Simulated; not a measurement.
Start from AlSb in the zinc blende structure (space group F-43m, No. 216; a = 6.1772 Å). Axes: x, y, z lie along the cube axes.

The values are results of r2SCAN/PAW, without spin-orbit coupling, not measurements.

Perturbation: the cell is compressed by 2.93 % along x with no lateral relaxation, atoms relaxed at fixed cell.

Task: Predict the stress tensor and what it implies for the stiffness.

Result: Stress of the strained cell less that of the base (GPa, compression positive):
```
   2.59    0.00    0.00
   0.00    1.33    0.00
   0.00    0.00    1.33
```

Then −Δσ_ii/ε with ε = -0.0293 gives secant stiffness values (nonlinear terms included at this strain): C11 ≈ 88 GPa, C12 ≈ 45 GPa and C13 ≈ 45 GPa.

As a check, the harmonic strain energy −½ V₀ Δσ:ε is 7.0 meV/atom; the computed energy rise is 6.9 meV/atom.

Stability against distortions was not tested.
